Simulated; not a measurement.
## A computed series for SnO: pressure series

The parent structure is SnO in the litharge type structure (space group P4/nmm, No. 129; a = 3.837 Å, c = 4.759 Å; layered, stacked along the Cartesian z axis).

Cell and atoms are relaxed at each pressure.

Calculations: PBE-D3(BJ) (plane waves to 420 eV, PAW, no spin-orbit coupling).

| change | density | band gap | c/a ratio |
|---|---|---|---|
| base | 6.39 g/cm³ | zero | 1.240 |
| pressure −1 GPa | 6.17 g/cm³ | 0.21 eV | 1.268 |
| pressure 0.9 GPa | 6.54 g/cm³ | zero | 1.223 |
| pressure 2.1 GPa | 6.73 g/cm³ | zero | 1.206 |
| pressure 4.5 GPa | 7.04 g/cm³ | zero | 1.185 |
| pressure 9 GPa | 7.47 g/cm³ | zero | 1.162 |
| pressure 15 GPa | 7.90 g/cm³ | zero | 1.144 |
| pressure 22.5 GPa | 8.35 g/cm³ | zero | 1.135 |
| pressure 30 GPa | … | zero | … |

Problem. Fill in the withheld entries from the trend.

Solution. 
- pressure 30 GPa, density: 8.72 g/cm³
- pressure 30 GPa, c/a ratio: 1.127

Load acts through the strain it causes; cell and atoms are relaxed under it. Whether these cells are dynamically stable was not tested. Competing high-pressure phases were not computed. The final runs are not spin-polarised. The zero or small gap of SnO can change with the level of theory.

The program is a first-principles code.
